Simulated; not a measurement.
The parent structure is RbCl in the rock salt structure (space group Fm-3m, No. 225; a = 6.614 Å).

Level of theory: r2SCAN, no spin-orbit coupling.

For the base:

| Item | Result |
|---|---|
| Band gap | 5.55 eV |
| Gap character | direct at Γ |

The change: cell and atoms relaxed at a pressure of 75 GPa.

Problem. How does this affect the hole mass?

Solution. The hole mass amounts to 0.26 mₑ along k, 2.4 mₑ across (at X).

Problem. Predict the new band gap.

Solution. The band gap shrinks by 2.266 eV, from 5.55 eV to 3.29 eV.

Problem. What happens to the gap character?

Solution. The gap character becomes direct at X (base: direct at Γ).

Load acts through the strain it causes; cell and atoms are relaxed under it. Masses are band curvatures over ±0.01 Å⁻¹ around the edge. Along k means along the line from Γ to the band edge. No phonon test of stability was made. No other phases were tried under pressure.
